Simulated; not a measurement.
For ZrO₂ (P4₂/nmc, No. 137; high-temperature phase), PBEsol (PAW) gives:

```
Property                     Result
-------------------  --------------
lattice parameter a         3.584 Å
lattice parameter c         5.178 Å
formation enthalpy   -3.496 eV/atom
```

Problem. What does r²SCAN-D4 (PAW) give for the same quantities?

Solution. 
- lattice constant a: 3.595 Å (rises by 0.3 %)
- lattice parameter c: 5.212 Å (goes up by 0.7 %)
- formation enthalpy: -3.778 eV/atom (moves by -0.282 eV/atom)

Changes are worked out from the printed values.

Unless a cell is named, each level is at its own relaxed cell (PBEsol 11.09, r²SCAN-D4 11.22 Å³/atom).

The program's density-functional and Hartree–Fock values are scalar-relativistic unless marked +SOC, with PAW data made under PBE.
